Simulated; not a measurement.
For IrO₂ (P4_2/mnm), the program with PBEsol, DFPT electron-phonon coupling, linearised Boltzmann equation gives a transport coupling λ_tr = 0.170 and a Drude plasma energy ħω_p = 4.25 eV along x (a = (4.47, 0.00, 0.00) Å; b = (0.00, 4.47, 0.00) Å; c = (0.00, 0.00, 3.15) Å).

**Question.** Estimate the resistivity at 300 K from the high-temperature formula ρ = 2π λ_tr k_B T / (ħ ε₀ ω_p²), and say how the full Boltzmann solution compares.

**Answer.** The scattering rate is 1/τ = 2π λ_tr k_B T/ħ = 4.20e13 s⁻¹ and ω_p = 6.46e15 s⁻¹, so ρ ≈ 11.4 μΩ·cm. The Boltzmann solution gives 7.00 μΩ·cm, 0.62 times the estimate; it lies lower because k_BT is not large against the phonon energies and the solution lets the distribution adjust.

A metal at this level (no band gap). Only scattering by harmonic phonons is included (no impurities, grain boundaries, electron-electron scattering or thermal expansion). Spin-orbit coupling is left out, which matters with elements this heavy. The run warned that the eigensolver left some states short of its tolerance. Halving the electron mesh (20x20x28) moves the resistivity by up to 2 % at 300 K, the coupling by up to 1 %. Smearing 0.20 eV; phonons on a 3x3x4 q mesh, which this run doesn't test.
